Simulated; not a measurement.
Zinc-blende MgTe (not the stable bulk phase) held on (001) zinc-blende CdTe takes an in-plane strain of +1.66 % and relaxes by -2.27 % along the normal; a/√2 of the free crystal is 4.603 Å.

Level of theory: PBE (plane waves to 420 eV, PAW). Scalar-relativistic, without spin–orbit coupling. Its k-point mesh 7×7×5, Fermi–Dirac width 0.01 eV.

### Question
Find the Poisson ratio that this response implies and the critical thickness by Matthews and Blakeslee for 60° dislocations in a single layer, h = b (1 − ν/4) [ln(h/b) + 1] / [4π f (1 + ν)].

### Answer
ε⊥/ε∥ = −2ν/(1 − ν) gives ν = 0.41 (an average over this finite strain, with about 0.1 % of mesh error in the strains). With b = a/√2 = 4.60 Å and f = 0.0166, iteration ends at h ≈ 47 Å. The formula is an equilibrium bound; grown layers often stay strained beyond it.
